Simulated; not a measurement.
## Effect of tensor shear ε_xz = +1.00 % on MgTe

The reference is MgTe in the wurtzite structure (space group P6_3mc, No. 186; a = 4.6089 Å, c = 7.5001 Å). Axes: x lies along a and z along c of the hexagonal cell.

Perturbation: a pure shear with ε_xz = ε_zx = 0.0100, atoms relaxed at fixed cell.

Computed with Kohn–Sham DFT with the PBE functional, run with PAW and 420 eV plane waves, without spin-orbit coupling. Γ-centred 8×8×5 mesh, Fermi–Dirac width 0.05 eV.

| quantity | base | changed | shift |
|---|---|---|---|
| volume per atom | 34.49 Å³ | 34.49 Å³ | 0.00 Å³ |
| space group | P6_3mc (No. 186) | Cc (No. 9) | – |
| shortest interatomic distance | 2.818 Å | 2.814 Å | -0.0033 Å |
| energy relative to the base (free energy F) | 0 meV/atom | +0.5 meV/atom | +0.5 meV/atom |
| pressure (mean of the normal stresses, compression positive) | -0.01 GPa | -0.01 GPa | 0.00 GPa |
| band gap (an upper bound: an edge found on the path is not a true extremum; the base alone) | 2.37 eV | 2.33 eV | -0.04 eV |
| stress (xx, yy, zz, yz, xz, xy; compression positive) | – | (-0.02, -0.01, 0.00, 0.00, -0.21, 0.00) GPa | – |

Spin-orbit coupling, missing from the scalar runs, can matter with Te. The cells carry an imposed strain or load. No phonon test of stability was made.
